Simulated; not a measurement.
Structures of equal composition on the (111) surface of germanium: Ga on one of 1 atoms of the third shell, H on every dangling bond; Ga on one of 1 atoms under the surface, H on every dangling bond. The slabs share one bottom face, and each structure is named by its start. These are constructed structures in small cells; real faces may alloy, dewet or reconstruct in larger ones, and not all known structures of the face are among them. Slabs of about 15 Å with all that they carry, Fermi-Dirac smearing of 0.025 eV. Bottom of the slabs: built like the top, H on every dangling bond, free. Relaxed from the named starts with such symmetry as they have, on meshes of like density; energies extrapolated to zero smearing; no spin-orbit coupling, no U. Spin-polarised runs, if any, are marked in brackets, and their order is one that fits the cell; the others ran without spin.

Method: PBE (plane waves to 420 eV, PAW).

Task: Rank these by energy per 1x1 cell (lowest first), as PBE gives it.

Result: Ga on one of 1 atoms of the third shell, H on every dangling bond (0.000 eV [spin start, no net moment], no gap over 0.04 eV on the mesh), Ga on one of 1 atoms under the surface, H on every dangling bond (0.054 eV [spin start, no net moment], no gap over 0.04 eV on the mesh)
